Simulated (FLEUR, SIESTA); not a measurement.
A SIESTA input for a self-consistent single point of Cs₂O (R-3m, 3 atoms in the cell) (DFT, LDA PW92, numerical atomic orbitals DZP, PseudoDojo LDA standard norm-conserving potentials (rewritten from UPF to PSML)):

```
# files in the folder: Cs.psml O.psml (PseudoDojo LDA standard)
SystemName  Cs2O
SystemLabel cs2o

NumberOfAtoms                3
NumberOfSpecies              2
%block ChemicalSpeciesLabel
  1 55 Cs
  2 8 O
%endblock ChemicalSpeciesLabel
LatticeConstant              1.0 Bohr
%block LatticeVectors
     3.966468995    2.290041927   12.657379914
    -3.966468995    2.290041927   12.657379914
     0.000000000   -4.580083855   12.657379914
%endblock LatticeVectors
AtomicCoordinatesFormat      ScaledCartesian
%block AtomicCoordinatesAndAtomicSpecies
    -0.000000000    0.000000000    9.792255396  1
    -0.000000000   -0.000000000   28.179884344  1
     0.000000000    0.000000000    0.000000000  2
%endblock AtomicCoordinatesAndAtomicSpecies

XC.functional                LDA
XC.authors                   PW92
PAO.BasisSize                DZP
PAO.EnergyShift              0.01 Ry
MeshCutoff                   400 Ry
%block kgrid.MonkhorstPack
    8   0   0  0.0
    0   8   0  0.0
    0   0   8  0.0
%endblock kgrid.MonkhorstPack
OccupationFunction           FD
ElectronicTemperature        10 K

MaxSCFIterations             150
SCF.Mixer.Method             Pulay
SCF.Mixer.Weight             0.1
SCF.Mixer.History            8
SCF.DM.Tolerance             1.0E-05
Diag.ParallelOverK           true
WriteForces                  true
Charge.Mulliken              end
```

### Question
Translate this input to FLEUR.

### Answer
One input that does it (others would too):

Input of the input generator:

```
Cs2O FLAPW
&input film=f /
2.0989649933 1.2118380039 6.6979970000
-2.0989649933 1.2118380039 6.6979970000
-0.0000000000 -2.4236760078 6.6979970000
1.8897261246
1.0 1.0 1.0

3
55 0.2578800000 0.2578800000 0.2578800000
55 0.7421200000 0.7421200000 0.7421200000
8 0.0000000000 0.0000000000 0.0000000000

&comp jspins=1 /
&exco xctyp='pz' /
&kpt div1=8 div2=8 div3=8 gamma=t /
&end /
```

```xml
<?xml version="1.0" encoding="UTF-8" standalone="no"?>
<fleurInput fleurInputVersion="0.39">
   <comment>
      Cs2O FLAPW                                                                                          
   </comment>
   <calculationSetup>
      <cutoffs Kmax="4.4" Gmax="13.2" GmaxXC="13.2" numbands="0"/>
      <scfLoop itmax="80" minDistance="0.00001" maxIterBroyd="40" imix="Anderson" alpha="0.05" precondParam="0.0" spinf="2.0"/>
      <coreElectrons ctail="T" frcor="F" kcrel="0" coretail_lmax="0"/>
      <xcFunctional name="pz" relativisticCorrections="F"/>
      <magnetism jspins="1"/>
      <soc l_soc="F" theta="0.0" phi="0.0" spav="F"/>
      <expertModes spex="0" secvar="F"/>
      <geometryOptimization l_f="T" forcealpha="1.0" forcemix="BFGS" epsdisp="0.00001" epsforce="0.00001"/>
      <ldaU l_linMix="F" mixParam="0.05" spinf="1.0"/>
   </calculationSetup>
   <cell>
      <bzIntegration valenceElectrons="24.0" mode="hist" fermiSmearingEnergy="0.0001">
         <kPointListSelection listName="default-1"/>
         <!-- k-points included here -->
         <xi:include xmlns:xi="http://www.w3.org/2001/XInclude" href="kpts.xml"> </xi:include>
      </bzIntegration>
      <!-- symmetry operations included here -->
      <xi:include xmlns:xi="http://www.w3.org/2001/XInclude" href="sym.xml"> </xi:include>
      <bulkLattice scale="1.0">
         <bravaisMatrix>
            <row-1>    3.9664689824598738     2.2900419347529466    12.6573799133924254</row-1>
            <row-2>   -3.9664689824598738     2.2900419347529466    12.6573799133924254</row-2>
            <row-3>    0.0000000000000000    -4.5800838695058932    12.6573799133924254</row-3>
         </bravaisMatrix>
      </bulkLattice>
   </cell>
   <atomSpecies>
      <species name="Cesium (Cs)" element="Cs" atomicNumber="55">
         <mtSphere radius="2.68" gridPoints="925" logIncrement="0.014"/>
         <atomicCutoffs lmax="10" lnonsphr="8"/>
         <electronConfig flipSpins="F">
            <coreConfig>(1s1/2) (2s1/2) (2p1/2) (2p3/2) (3s1/2) (3p1/2) (3p3/2) (4s1/2) (3d3/2) (3d5/2) (4p1/2) (4p3/2) (4d3/2) (4d5/2)</coreConfig>
            <valenceConfig>(5s1/2) (5p1/2) (5p3/2) (6s1/2)</valenceConfig>
            <stateOccupation state="(6s1/2)" spinUp="0.5" spinDown="0.5"/>
         </electronConfig>
         <energyParameters s="6" p="6" d="5" f="4"/>
         <lo type="SCLO" l="0" n="5" eDeriv="0"/>
         <lo type="SCLO" l="1" n="5" eDeriv="0"/>
      </species>
      <species name="Oxygen (O)" element="O" atomicNumber="8">
         <mtSphere radius="1.82" gridPoints="629" logIncrement="0.017"/>
         <atomicCutoffs lmax="8" lnonsphr="6"/>
         <electronConfig flipSpins="F">
            <coreConfig>(1s1/2)</coreConfig>
            <valenceConfig>(2s1/2) (2p1/2) (2p3/2)</valenceConfig>
            <stateOccupation state="(2p1/2)" spinUp="0.6666666666667" spinDown="0.6666666666667"/>
            <stateOccupation state="(2p3/2)" spinUp="1.3333333333333" spinDown="1.3333333333333"/>
         </electronConfig>
         <energyParameters s="2" p="2" d="3" f="4"/>
      </species>
   </atomSpecies>
   <atomGroups>
      <atomGroup species="Cesium (Cs)">
         <relPos label="                   1">.2578800000 .2578800000 .2578800000</relPos>
         <relPos label="                   2">-.2578800000 -.2578800000 -.2578800000</relPos>
         <force calculate="T" relaxXYZ="TTT"/>
      </atomGroup>
      <atomGroup species="Oxygen (O)">
         <relPos label="                   3">.0000000000 .0000000000 .0000000000</relPos>
         <force calculate="T" relaxXYZ="TTT"/>
      </atomGroup>
   </atomGroups>
   <output dos="F" band="F" slice="F">
      <checks vchk="F" cdinf="F"/>
      <bandDOS minEnergy="-.5*Htr" maxEnergy="0.5*Htr" sigma="0.015" storeEVData="T"/>
      <vacuumDOS vacdos="F" integ="F" star="F" nstars="0" locx1="0.0" locy1="0.0" locx2="0.0" locy2="0.0" nstm="0" tworkf="0.0"/>
      <unfoldingBand unfoldBand="F" supercellX="1" supercellY="1" supercellZ="1"/>
      <plotting iplot="0" polar="F">
         <plot TwoD="T" vec1="  1.0  0.0  0.0" vec2="  0.0  1.0  0.0" vec3="  0.0  0.0  1.0" zero="  0.0  0.0  0.0" file="plot"/>
      </plotting>
      <chargeDensitySlicing numkpt="0" minEigenval="0.0" maxEigenval="0.0" nnne="0" pallst="F"/>
      <specialOutput eonly="F"/>
      <magneticCircularDichroism mcd="F" energyLo="-10.0" energyUp="0.0"/>
   </output>
  <!-- We include the file relax.xml here to enable relaxations (see documentation) -->
  <xi:include xmlns:xi="http://www.w3.org/2001/XInclude" href="relax.xml"> <xi:fallback/> </xi:include>
</fleurInput>
```

Basis, cutoffs, solver keys and any potentials are the target program's own. This input uses DFT, LDA (Perdew-Zunger), all-electron FLAPW (FLEUR), scalar-relativistic valence. LDA parametrisations can differ slightly between programs.

The starting cell comes from a database of computed structures (which also holds hypothetical and non-ambient phases and stackings), without a prior relaxation at this level.
